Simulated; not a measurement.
# What uniaxial strain ε_zz = +2.25 % does to BaAg2GeS4

Consider BaAg2GeS4 (space group I-42m, No. 121; a = 6.846 Å, c = 8.279 Å). Axes: x, y, z lie along a, b, c of the conventional cell.

The change: the cell is stretched by 2.25 % along z with no lateral relaxation, atoms relaxed at fixed cell.

The values are results of PBE (plane waves to 420 eV, PAW, spin-orbit coupling left out), not measurements. Settings: 7×7×7 k-points, 0.05 eV Fermi–Dirac smearing.

The volume per atom increases by 0.55 Å³ (24.25 Å³ → 24.80 Å³) and the space group stays I-42m (No. 121). The shortest interatomic distance rises by 0.006 Å to 2.251 Å and the energy rises by 1.6 meV/atom. The pressure (mean of the normal stresses, compression positive) goes from zero to -0.82 GPa and the band gap increases by 0.06 eV to 0.61 eV. The gap character remains indirect, M → Γ and the width of the top valence band shrinks by 0.11 eV, from 1.29 eV to 1.18 eV. The electron mass changes from 0.27 mₑ along c, 0.18 mₑ across (at Γ) to 0.25 mₑ along z, 0.18 mₑ across (at Γ) and the largest internal atomic displacement comes out as 0.015 Å. The stress (xx, yy, zz, yz, xz, xy; compression positive) is (-0.77, -0.77, -0.91, 0.00, 0.00, 0.00) GPa.

Cost of the whole job for the changed cell (relaxation, final SCF and bands): roughly 4 core-minutes.

Effective masses come from finite differences of ±0.01 Å⁻¹. Stability against distortions was not tested.

The program is a quantum-chemistry and plane-wave code.
